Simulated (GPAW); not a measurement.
Troubleshooting GPAW: a failed run on Ti3C2 (P6_3/mmc, 10 atoms in the cell). The aim is a self-consistent single point with DFT PBEsol, plane waves, GPAW PAW datasets PBEsol (made by gpaw-setup).

Cell that was meant: a = 3.0666 Å, b = 3.0666 Å, c = 15.1172 Å, α = 90.00°, β = 90.00°, γ = 120.00°.

Part of the input:

```python
calc = GPAW(mode=PW(950),
            xc='PBEsol',
            kpts={'size': (6, 6, 1), 'gamma': True},
            occupations={'name': 'cold', 'width': 0.136},
            nbands=-16,
            symmetry={'symmorphic': False, 'tolerance': 0.0005},
            maxiter=100)
```

The program printed (abridged):

```
Input parameters:
  kpts: {gamma: True,
         size: (6, 6, 1)}
  maxiter: 100
  mode: {ecut: 950.0,
         name: pw}
  nbands: -16
  occupations: {name: cold,
                width: 0.136}
  symmetry: {symmorphic: False,
             tolerance: 0.0005}
  xc: PBEsol

species:
  Ti:
    name: Titanium
    Z: 22.0
    valence: 12
    core: 10
    charge: 0.0
    file: Ti.PBEsol.gz

    # Using partial waves for Ti as LCAO basis

  C:
    name: Carbon
    Z: 6.0
    valence: 4
    core: 2
    charge: 0.0
    file: C.PBEsol.gz

    # Using partial waves for C as LCAO basis

Reference energy: -143278.333748  # eV

Spin-paired calculation

Convergence criteria:
 Maximum [total energy] change in last 3 cyles: 0.0005 eV / valence electron
 Maximum integral of absolute [dens]ity change: 0.0001 electrons / valence electron
 Maximum integral of absolute [eigenst]ate change: 4e-08 eV^2 / valence electron
 Maximum number of scf [iter]ations: 100

Symmetries present (total): 24
Symmetries with fractional translations: 12
36 k-points: 6 x 6 x 1 Monkhorst-Pack grid + [1/12,1/12,0.000000]
7 k-points in the irreducible part of the Brillouin zone
       k-points in crystal coordinates                weights
   0:     0.00000000    0.00000000    0.00000000          1/36
   1:     0.16666667    0.00000000    0.00000000          6/36
   2:     0.33333333   -0.16666667    0.00000000          6/36
   3:     0.33333333    0.00000000    0.00000000          6/36
   4:     0.33333333    0.33333333    0.00000000          2/36
   5:     0.50000000    0.33333333    0.00000000         12/36
   6:     0.50000000    0.50000000    0.00000000          3/36

Wave functions: Plane wave expansion
  Cutoff energy: 950.000 eV
  Number of coefficients (min, max): 8156, 8205
  Pulay-stress correction: 0.000000 eV/Ang^3 (de/decut=0.000000)

Traceback (most recent call last):
   [... frames left out ...]
ValueError: Unknown occupation number object name: cold
```

Question: From the messages shown, name the fault and mend the input.

Answer: The fault is the value 'cold' given for the name of the occupation scheme: the key is valid, but GPAW knows no scheme of this name. To fix it, give a name that GPAW knows: 'marzari-vanderbilt' for cold smearing, or another scheme such as 'methfessel-paxton', which is a different smearing and is used below. The program stopped before any SCF iteration.

An input that runs soundly differs in these lines (not the only fix; some lines may just follow from the change or write a value another way):
```diff
-            occupations={'name': 'cold', 'width': 0.136},
+            occupations={'name': 'methfessel-paxton', 'width': 0.136, 'order': 1},
```

With that input, the run converged in 36 iterations: free energy E − TS (from the program's reference atoms) -89.3316 eV; Fermi level (on the code's own zero) 8.92 eV; largest force (vector length) 0.410 eV/Å (DFT PBEsol, plane waves, GPAW PAW datasets PBEsol (made by gpaw-setup)).

On the sound input: the starting cell comes from a database of computed structures (which also holds hypothetical and non-ambient phases and stackings), without a prior relaxation at this level. Spin polarisation is off. Without a gap this mesh is coarse (it stands for a supercell whose shortest vector is 15 Å).
